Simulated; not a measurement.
For ZnS (P6₃mc, No. 186, 40 atoms in the cell; start mp-561286; a long-period stacking polytype, not the simple wurtzite cell of the same space group), LDA (PAW) gives:

- lattice constant a = 3.744 Å
- c axis length = 61.182 Å
- cohesive energy = 3.72 eV/atom
- band gap = 2.13 eV

Problem. What does r²SCAN+rVV10 (plane waves, PAW) give for the same quantities?

Solution. 
- lattice constant a: 3.795 Å (grows by 1.4 %)
- lattice parameter c: 62.015 Å (goes up by 1.4 %)
- cohesive energy: 3.35 eV/atom (falls by 0.37 eV/atom)
- band gap: 2.71 eV (rises by 0.58 eV)

Changes are worked out from the printed values.

Unless a cell is named, each level is at its own relaxed cell.

Density-functional gaps are differences of (generalised) Kohn–Sham levels.

Caveats: the relaxation could not lower the start's symmetry, so the cell can be a saddle point above a distorted one (LDA, r²SCAN+rVV10). The program's density-functional and Hartree–Fock values are scalar-relativistic unless marked +SOC, with PAW data made under PBE.

A start named mp-… is a Materials Project structure, which need not be a measured phase.
